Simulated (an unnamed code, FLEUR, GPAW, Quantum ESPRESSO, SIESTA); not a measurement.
**Code comparison for CrO2 (P4_2/mnm, 6 atoms in the cell)**

Self-consistent single point, at a second geometry (lattice scaled by 0.98). First geometry:

```
CrO2
1.0
    4.34305     0.00000     0.00000
    0.00000     4.34305     0.00000
    0.00000     0.00000     2.87018
Cr O
2 4
Direct
  0.00000   0.00000   0.50000
  0.50000   0.50000   0.00000
  0.19726   0.19726   0.00000
  0.80274   0.80274   0.00000
  0.30274   0.69726   0.50000
  0.69726   0.30274   0.50000
```
Moments meant for the start (each program seeds them in its own way; μB, in the order of the atoms Cr Cr O O O O): 3.0 3.0 0.0 0.0 0.0 0.0.

Shared settings, as the unnamed code writes them: kpoints.mp_grid.grid = 5 5 7; scf.occupations.method = fermi_dirac; scf.occupations.width = 0.136 eV. Potentials and cutoffs stand in the table.

| code | model | ΔF from the first geometry (meV/atom) | pressure (GPa) | largest force (eV/Å) | size of the net moment (μB/atom) | cutoff |
|---|---|---|---|---|---|---|
| Quantum ESPRESSO | PBE, PSlibrary PAW (PBE) pseudopotentials | 95.8 | 39.55 | 0.301 | 0.66 | 55 Ry |
| SIESTA | GGA PBE, numerical atomic orbitals DZP, PseudoDojo PBE standard norm-conserving potentials (rewritten from UPF to PSML) | 94.5 | 40.25 | 0.304 | 0.66 | grid 350 Ry |
| FLEUR | PBE, all-electron FLAPW (FLEUR), scalar-relativistic valence | 95.6 | – | 0.242 | 0.66 | Kmax 4.7 1/bohr |
| unnamed code | PBE, PAW files | 92.4 | 38.82 | 0.283 | 0.66 | 420 eV |
| GPAW | PBE, GPAW PAW datasets PBE (gpaw-data 1.0.1) | 119.3 | – | 0.355 | 0.66 | 900 eV |

A dash marks a value that a program does not give, or that is left out as unsure.

On the unnamed code's run: the magnetic order is the one reached from the typed start; others were not searched systematically.

The spread over the programs that give each value: ΔF from the first geometry within 26.9 meV/atom; pressure within 1.43 GPa; largest force within 0.113 eV/Å; size of the net moment within 0.00 μB/atom. Most of the spread in ΔF is GPAW's: its 119.3 meV/atom stands apart from the 92.4 to 95.8 of the other four, all with the same functional and net moment. That gap is likely numerical (cutoff, grid or dataset) and should not be read as an uncertainty of PBE.

SIESTA uses small atom-centred bases, whose incompleteness enters pressures, forces and empty levels differently from a plane-wave cutoff. FLEUR treats all electrons, but the usual bases taken here (sphere radii, linearisation, local orbitals, empty states) were not tested for convergence, so the values are no reference for the others. The unnamed code's pressure is given at a fixed set of plane waves, as the other plane-wave codes print theirs; with its correction for the finite basis it is 39.42 GPa (the shift of 0.59 GPa shows how far the cutoff is from converged). The pressure of GPAW is left out: its cutoff lies under the one at which its stress was checked. In the pressure, SIESTA (by 1.06) lies more than 1 GPa from the median of the plane-wave programs.

The starting cell comes from a database of computed structures (which also holds hypothetical and non-ambient phases and stackings), without a prior relaxation at this level. Its lattice was rescaled by a random factor within 2.5 % of one. For this run, on top of that: lattice scaled by 0.98.

Left out of this page: ABINIT (with a known weakness of the program).

Keys are those of the unnamed code.
